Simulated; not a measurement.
```xyz
16
Lattice="4.2573 0.0000 0.0000 -2.1286 3.6869 0.0000 0.0000 0.0000 27.4891" Properties=species:S:1:pos:R:3 pbc="T T T"
Mg     0.0000     0.0000    -0.0193
Se     0.0000     0.0000     2.5845
Mg     0.0000     2.4579     3.4321
Se     0.0000     2.4579     6.0300
Mg     0.0000     0.0000     6.8632
Se     0.0000     0.0000     9.4621
Mg     0.0000     2.4579    10.2952
Se     0.0000     2.4579    12.8942
Mg     0.0000     0.0000    13.7252
Se     0.0000     0.0000    16.3291
Mg     0.0000     4.9159    17.1767
Se     0.0000     4.9159    19.7745
Mg     0.0000     0.0000    20.6077
Se     0.0000     0.0000    23.2067
Mg     0.0000     4.9159    24.0397
Se     0.0000     4.9159    26.6387
```

These are PBE (plane waves to 420 eV, PAW) values and carry that method's errors. Scalar-relativistic, without spin–orbit coupling; PBE gaps are too small against experiment. Its k-point mesh 9×9×2, Fermi–Dirac width 0.01 eV.

Task: This stack holds a planar fault. Which, and at what energy?

Result: 2 × I1 fault in 2H of MgSe (in a parent form that need not be the stable one), layers chhhchhh; about 11 mJ/m² each.
